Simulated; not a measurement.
**Thickness series in Al**

The parent structure is Al in the fcc (Cu type) structure (space group Fm-3m, No. 225; a = 4.040 Å). Axes: x, y, z lie along the cube axes.

Free-standing slabs normal to [111] with 15 Å of vacuum; in-plane cell held at bulk.

The values are results of PBE, PAW, 420 eV (no spin-orbit coupling), not measurements.

Notes on the quantities. layer's space group: with vacuum; excess energy per area of both faces: slab less bulk energy over the cell's area: twice a surface energy (uncertain by up to 0.2 J/m²).

| change | layer's space group | shortest interatomic distance | excess energy per area of both faces |
|---|---|---|---|
| base | – | 2.857 Å | – |
| 1 layer | P6/mmm (No. 191) | 2.857 Å | 1.80 J/m² |
| 2 layers | P-3m1 (No. 164) | 2.857 Å | 1.61 J/m² |
| 3 layers | P-3m1 (No. 164) | 2.857 Å | 1.6 J/m² |
| 4 layers | P-3m1 (No. 164) | 2.850 Å | 1.7 J/m² |
| 5 layers | P-3m1 (No. 164) | 2.857 Å | 1.7 J/m² |
| 6 layers | … | 2.857 Å | … |
| 7 layers | P-3m1 (No. 164) | 2.843 Å | 1.7 J/m² |

**Question.** What belongs in the blanks?

**Answer.** 
- 6 layers, layer's space group: P-3m1 (No. 164)
- 6 layers, excess energy per area of both faces: 1.7 J/m²

The excess energy carries the mismatch between the slab's and the bulk's meshes. Relaxations keep the symmetry of their start, so a distortion to a lower symmetry or another phase is not found.
